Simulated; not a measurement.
Generalised stacking-fault line: MgS (rock salt), {100} plane, cut in the gap of 2.62 Å between MgS and MgS layers, slip along 1/2<110>

All values below come from PBE (plane waves to 420 eV, PAW).

One fault in a tilted periodic cell of 6 layers (15.690 Å high, held); atoms relax along the normal alone, which with the held height raises the peaks somewhat. Slip vector 3.698 Å long. k-points: Γ-centred 7×7×2 mesh; occupations: Fermi-Dirac, 0.050 eV; spin polarisation not allowed. Scalar-relativistic, no spin-orbit coupling.

(fraction of slip, γ (mJ/m²)): (0.000, 0); (0.083, 71); (0.167, 276); (0.250, 565); (0.333, 833); (0.417, 1002); (0.500, 1059); (0.583, 1002); (0.667, 833); (0.750, 565); (0.833, 276); (0.917, 71)

```json
{
  "highest_fault_energy_on_the_line": "1060 mJ/m² at 0.50 of the slip",
  "inner minima (faults that can rest on this line)": "none on the points computed",
  "steepest rise (ideal shear stress of rigid slip, from neighbouring points)": "9.4 GPa",
  "pressure_of_the_held_cell_at_the_peak": "1.57 GPa"
}
```
